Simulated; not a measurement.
Cu2ZnSnS4: transverse stress against strain

Cu2ZnSnS4 (I-4, 18.809 Å³/atom and stress up to 0.01 GPa in the relaxed cell, c along z) under a strain ε along a (axis x), the other axes held. LDA in a plane-wave DFT program (PAW, default set), 420 eV, 9×9×9 Γ-centred mesh, Fermi-Dirac smearing 0.05 eV; ions are relaxed, or left where forces stay under 0.02 eV/Å, within the symmetry of each cell. Against the start cell, which lies near the measured one, the relaxed cell differs by -6.1 % in volume and -1.9 % in c; the values below rest on it. Stress is positive for a compressed cell.

Here s stands for strain and y for stress zz.

```
strain (%)  stress zz (GPa)
----------  ---------------
-1.50                  1.17
-0.75                  0.57
0.00                  -0.01
0.75                  -0.55
1.50                  -1.07
2.25                      ?
```

Q: Using a straight line, estimate the missing y at s = 2.25 from the other rows, showing the fit.

A: Means: s 0, y 0.022. About the means, the sum of products is -4.2000 and the sum of squares of s is 5.6250; the slope is their ratio. Least squares gives y = 0.022 - 0.7467·s. Residuals (row less fit): 0.028, -0.012, -0.032, -0.012, 0.028; standard error 0.031 (degrees of freedom: 3). The slope gives the elastic constant C13 = 75 ± 1 GPa (± standard error of the fit, which holds the terms cut off). At the withheld row, y = 0.022 - 0.7467 × 2.25 = -1.658 GPa. The calculation gives -1.56 GPa, 0.098 GPa above the prediction (3.6 % of the range of y in the table). The row lies outside the fitted rows, so this is an extrapolation. From the scatter of the fitted rows alone, a prediction at this place has a standard error of 0.045 GPa, so the miss is 2.2 times that.

A polynomial of degree 2 through the 7 other runs of the series gives -1.55 there, so most of the miss is curvature that the fit leaves out. The start is a measured cell from the literature; how it stands against other phases or cation orders wasn't checked. Rows are the converged runs of the series near zero and its far end; series whose fitted rows scatter by over a few per cent of the range, as at a crossing or softening among them, aren't shown in this form, nor equations of state whose B0' disagrees with the runs' pressures. Most that stay on the fit to the last digits aren't either.
